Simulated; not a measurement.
Consider SnO (space group P4/nmm, No. 129; a = 3.7685 Å, c = 4.5571 Å; layered, stacked along the Cartesian z axis; relaxed with 0.1 eV smearing).

The values are results of PBEsol-D3(BJ)/PAW, scalar-relativistic without spin-orbit coupling, not measurements.

Strains are applied to the cell and any free atomic positions relax.

One change was made to it. Results:

```csv
quantity,base,after
energy relative to the base (free energy F),0 meV/atom,+0.9 meV/atom
largest internal atomic displacement,–,0.013 Å
"pressure (mean of the normal stresses, compression positive)",0.0 GPa,-1.0 GPa
```

Problem. Name the change that was made.
(A) isotropic strain +0.60 %
(B) isotropic strain +1.80 %
(C) isotropic strain +1.20 %

Solution. A, isotropic strain +0.60 %. For comparison, the energy relative to the base in the other runs: isotropic strain +1.20 % gives +3.6 meV/atom; isotropic strain +1.80 % gives +8.0 meV/atom.

No phonon test of stability was made. All final runs are without spin polarisation.
